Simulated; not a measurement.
Take Ce in the fcc (Cu type) structure (space group Fm-3m, No. 225; a = 4.751 Å; relaxed with 0.1 eV smearing) as the base. Axes: x, y, z lie along the cube axes.

Method: PBE, spin-orbit coupling left out, earlier PAW set.

Base values:

```
Property                         Value
-----------------------------  -------
Shortest interatomic distance  3.359 Å
```

One thing is altered: compressive biaxial strain of 3.67 % in the plane normal to [111], as in epitaxy on a mismatched substrate; the out-of-plane cell vector and the atoms relax.

Q: What does the calculation give for the shortest interatomic distance, in-plane stress and ratio −ε⊥/ε∥ after the change?

A: The shortest interatomic distance falls by 0.123 Å to 3.236 Å; the mean in-plane stress (compression positive) is +4.3 GPa; the ratio −ε⊥/ε∥ amounts to 0.17.

The 4f electrons are in the valence with no U and their state was not checked, so volumes and moments can be off. Stability against distortions was not tested. Starting moments died away, wholly or in part, for the base; another magnetic solution may exist. All final runs are without spin polarisation.
